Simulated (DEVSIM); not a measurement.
**illuminated In0.49Ga0.51P p-on-n cell, one wavelength**

Device: illuminated In0.49Ga0.51P p-on-n cell, one wavelength, at 400 K.

```csv
layer (left to right),material,thickness (μm),Nd (cm⁻³),Na (cm⁻³),τn (s),τp (s),absorption coefficient (cm⁻¹)
1,In0.49Ga0.51P,0.750,-,1.7e18,2.5e-9,2.3e-8,7800
2,In0.49Ga0.51P,0.650,4.3e15,-,3.7e-8,3.7e-8,7800
```

Left contact: ohmic, minority electron recombination velocity 2000 cm/s. Right contact: ohmic, minority hole recombination velocity 2e5 cm/s. Voltage is applied to the left contact. Recombination: SRH at mid-gap, radiative, Auger. Light enters at the left, 2.3e16 photons cm⁻² s⁻¹, one pass, no reflection. Mobility is constant in doping.

The device is made up for the run: typed textbook-type constants, with dimensions and the other settings drawn at random. Values at 300 K; Nc and Nv go as T^1.5, mobilities as T to minus their exponent, the gap by Varshni's rule with the affinity fixed.

```tsv
parameter	In0.49Ga0.51P
gap (eV)	1.89
affinity (eV)	4
permittivity	11.8
Nc (cm⁻³)	9e17
Nv (cm⁻³)	1.3e19
μn (cm²/Vs)	1500
μp (cm²/Vs)	80
T exponent of μn	1.66
T exponent of μp	2
B (cm³/s)	1e-10
Cn (cm⁶/s)	3e-30
Cp (cm⁶/s)	3e-30
Varshni α (eV/K)	0.0005
Varshni β (K)	250
```

Simulated with DEVSIM: 1D drift-diffusion, Boltzmann statistics, complete ionisation; no tunnelling, impact ionisation, image-force lowering or self-heating.

```yaml
potential_step_across_the_device_at_zero_bias: 1.565 V
largest_field_in_the_device_at_zero_bias: 89000 V/cm
Dark forward voltage at 1 A/cm²: 1.254 V
Dark forward voltage at 100 A/cm²: 1.459 V
short_circuit_current: 2.37 mA/cm²
open_circuit_voltage: 1.022 V
fill_factor: 0.79
largest_power: 1.92 mW/cm²
share_of_generated_pairs_collected_at_short_circuit: 0.967
```

Dark forward current:

```json
[
 {"V (V)": "0.05", "J (A/cm²)": "1.2e-10"},
 {"V (V)": "0.15", "J (A/cm²)": "8.2e-10"},
 {"V (V)": "0.20", "J (A/cm²)": "1.8e-9"},
 {"V (V)": "0.30", "J (A/cm²)": "8.4e-9"},
 {"V (V)": "0.40", "J (A/cm²)": "3.8e-8"},
 {"V (V)": "0.45", "J (A/cm²)": "8.1e-8"},
 {"V (V)": "0.55", "J (A/cm²)": "3.7e-7"},
 {"V (V)": "0.65", "J (A/cm²)": "1.8e-6"},
 {"V (V)": "0.70", "J (A/cm²)": "3.9e-6"},
 {"V (V)": "0.80", "J (A/cm²)": "2.1e-5"},
 {"V (V)": "0.90", "J (A/cm²)": "0.00014"},
 {"V (V)": "1.00", "J (A/cm²)": "0.0013"},
 {"V (V)": "1.05", "J (A/cm²)": "0.0046"},
 {"V (V)": "1.15", "J (A/cm²)": "0.063"},
 {"V (V)": "1.25", "J (A/cm²)": "0.91"},
 {"V (V)": "1.30", "J (A/cm²)": "3.3"},
 {"V (V)": "1.40", "J (A/cm²)": "33"},
 {"V (V)": "1.50", "J (A/cm²)": "210"},
 {"V (V)": "1.55", "J (A/cm²)": "470"},
 {"V (V)": "1.65", "J (A/cm²)": "2100"}
]
```

Current under light (generator sign):

| V (V) | J (mA/cm²) |
|---|---|
| 0.00 | 2.37 |
| 0.16 | 2.36 |
| 0.34 | 2.35 |
| 0.52 | 2.33 |
| 0.70 | 2.30 |
| 0.88 | 2.18 |
| 0.90 | 2.13 |
| 0.92 | 2.06 |
| 0.94 | 1.94 |
| 0.96 | 1.75 |
| 0.98 | 1.44 |
| 1.00 | 0.935 |
| 1.02 | 0.0990 |
| 1.04 | -1.30 |
